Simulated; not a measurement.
```xyz
2
Lattice="11.0000 0.0000 0.0000 0.0000 11.0000 0.0000 0.0000 0.0000 9.9395" Properties=species:S:1:pos:R:3 pbc="T T T"
Cs     5.5000     5.5000     0.0000
Cs     5.5000     5.5000     4.9697
```

Calculation: PBE (plane waves to 420 eV, PAW). Mesh 1×1×32. No spin polarisation, so a magnetic state wasn't tested. Periodic along z alone, with about 11 Å of vacuum beside it. A model structure. Only distortions within the start's symmetry and period were free. Pairing along the axis, which can open a gap, is among the distortions not tried. Buckling under compression is shut out by symmetry and the short period.

Say what this body is, and give its properties.

Free linear chain of Cs atoms. A hypothetical model.
- PBE gap = none (under 0.01 eV)
- crossings of the Fermi level between Γ and the zone edge (49 points) = 1, each for both spins (ideal conductance 1 × 2e²/h)
- work function (PBE) = 2.26 eV
- axial stiffness dF/dε = 1.9 nN
